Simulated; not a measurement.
# Mg3Sb2, response to strain

Base system: Mg3Sb2 (space group P-3m1, No. 164; a = 4.5685 Å, c = 7.2499 Å). Axes: x lies along a and z along c of the hexagonal cell.

Strains are applied to the cell and any free atomic positions relax; under biaxial strain the out-of-plane vector relaxes too.

The values are results of plane-wave PAW DFT at the r2SCAN level (unnamed code 500 eV), scalar-relativistic without spin-orbit coupling, earlier PAW set, not measurements.

| biaxial strain, plane normal [001], relaxed out of plane (%) | out-of-plane strain (%) |
|---|---|
| 0 | 0.00 |
| 1.88 | -0.94 |
| 2.38 | -1.20 |
| 4.31 | ? |
| 4.32 | -2.25 |

Task: Fit ε⊥ = −νε + γε² (strains in %) to the rows shown and predict the withheld row.

Result: Least squares on the printed values gives ν = 0.48 (the biaxial Poisson response) and γ = -0.009 (largest residual 0.00 %); this predicts -2.24 %, and the run gives -2.24 %, in agreement.

Stability against distortions was not tested.
